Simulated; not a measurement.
## RuSi under a change: 2 layers

The parent structure is RuSi in the CsCl type structure (space group Pm-3m, No. 221; a = 2.9100 Å; a cell from a computed database, its experimental status unchecked). Axes: x, y, z lie along the cube axes.

Modification: a free-standing slab of 2 layers (4 atoms, 2 a layer) is cut normal to [110], with 15 Å of vacuum and the in-plane cell held at bulk.

Calculations: unnamed code, PBEsol, PAW, cutoff 420 eV, without spin-orbit coupling. Γ-centred 16×11×1 mesh, Fermi–Dirac width 0.05 eV, for the changed cell.

```tsv
quantity	base	changed	shift
layer's space group (with vacuum)	–	Pmma (No. 51)	–
shortest interatomic distance	2.520 Å	2.456 Å	-0.064 Å
band gap	zero	zero	–
excess energy per area of both faces (slab less bulk energy over the cell's area: twice a surface energy) (uncertain by up to 0.05 J/m²)	–	4.24 J/m²	–
thickness between the outermost nuclei	–	2.00 Å	–
```

Final structure:

```xyz
4
Lattice="2.9100 0.0000 0.0000 0.0000 4.1153 0.0000 0.0000 0.0000 17.0577" Properties=species:S:1:pos:R:3 pbc="T T T"
Si     1.4550     3.0865     7.5499
Ru     0.0000     1.0288     7.5288
Si     1.4550     5.1442     9.5078
Ru     0.0000     3.0865     9.5288
```

Cost of the whole job for the changed cell (relaxation, final SCF and bands): about 70 core-seconds (a rough figure).

Slab and bulk use different k-meshes, which limits the precision of the excess energy. No phonon test of stability was made. All final runs are without spin polarisation. RuSi has a high density of states at the Fermi level and may be magnetic at this level.
